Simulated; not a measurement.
The parent structure is Hf2BS (space group P6_3/mmc, No. 194; a = 3.484 Å, c = 12.152 Å; the MAX-phase boride also written Hf2SB, which has been synthesised). Axes: x lies along a and z along c of the hexagonal cell.

Method: plane-wave PAW DFT at the PBE level (unnamed code 420 eV), no spin-orbit coupling.

For the base:

```
Quantity           Result
---------------  --------
Volume per atom  15.97 Å³
Pressure          0.0 GPa
Band gap             zero
```

One thing is altered: biaxial strain +0.91 %, plane normal [001], relaxed out of plane (Cartesian); in-plane vectors clamped, the third vector and the atoms free.

**Question.** What happens to the volume per atom?

**Answer.** The volume per atom rises by 0.21 Å³ (15.97 Å³ → 16.18 Å³).

**Question.** Predict the new pressure.

**Answer.** The pressure (mean of the normal stresses, compression positive) goes from zero to -1.8 GPa.

**Question.** Estimate the effect on the band gap.

**Answer.** The band gap is still zero.

Whether these cells are dynamically stable was not tested. All final runs are without spin polarisation.
